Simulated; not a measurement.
GaAs under load (space group P6_3mc), the program with r2SCAN with spin-orbit coupling, rigid bands. Condition of this run: biaxial stress in the c plane of -4.8 GPa (compression positive) (the target of the relaxation). Band gap 0.37 eV, N_c = 2.48e18 cm⁻³ and N_v = 6.13e18 cm⁻³ at 300 K, conductivity masses along z (a = (4.12, 0.00, 0.00) Å; b = (-2.06, 3.57, 0.00) Å; c = (0.00, 0.00, 6.50) Å) of 0.956 mₑ (electrons) and 0.222 mₑ (holes). Take k_BT = 0.02585 eV.

Q: Find the intrinsic carrier density and the intrinsic Fermi level.

A: n_i = √(N_c N_v) exp(−E_g/2k_BT) = 3.90e18 × exp(−7.16) = 3.0e15 cm⁻³. The level lies (k_BT/2) ln(N_v/N_c) = 12 meV from mid-gap (positive towards the conduction band). Each 0.1 eV added to the gap lowers n_i by a factor of 6.9.

Q: What built-in voltage has an abrupt junction with N_A = 1e17 and N_D = 1e17 cm⁻³, all dopants ionised?

A: V_bi = E_g/e − (k_BT/e) ln(N_c N_v/(N_A N_D)) = 0.37 − 0.02585 × 7.33 = 0.18 V, for the computed gap.

Q: What thermal injection velocity √(2k_BT/πm) limits a ballistic channel along the direction named?

A: 5.50e6 cm/s for electrons and 1.14e7 cm/s for holes, a ratio of √(m_h/m_e) = 0.482, for dilute carriers.

Rigid bands with the computed gap; masses take one relaxation time for all states. Geometry: cell and atoms relaxed with PBEsol.
